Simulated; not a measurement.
For Ta₂O₅ (Cmmm, No. 65, 7 atoms in the cell; start mp-1238961), LDA (PAW) gives:

- bulk modulus B0: 240 GPa
- cohesive energy: 8.60 eV/atom
- band gap: 2.14 eV

Q: What does r²SCAN (plane waves, PAW) give for the same quantities?

A: 
- bulk modulus: 235 GPa (drops by 2.1 %)
- cohesive energy: 7.38 eV/atom (shrinks by 1.22 eV/atom)
- band gap: 2.69 eV (rises by 0.55 eV)

Changes are worked out from the printed values.

Unless a cell is named, each level is at its own relaxed cell (LDA 13.49, r²SCAN 13.78 Å³/atom).

Levels without +SOC leave out spin–orbit coupling, which shifts energies and cells of such heavy elements.

Spin–orbit coupling is included only where a level's name says +SOC; with heavier elements it mostly lowers gaps and can invert bands. Density-functional gaps are differences of (generalised) Kohn–Sham levels.

Caveats: the bulk modulus is −V dP/dV from two relaxed cells at ±2 % in volume (LDA, r²SCAN); the relaxation could not lower the start's symmetry, so the cell can be a saddle point above a distorted one (LDA, r²SCAN). The program's density-functional and Hartree–Fock values are scalar-relativistic unless marked +SOC, with PAW data made under PBE.

A start named mp-… is a Materials Project structure, which need not be a measured phase.
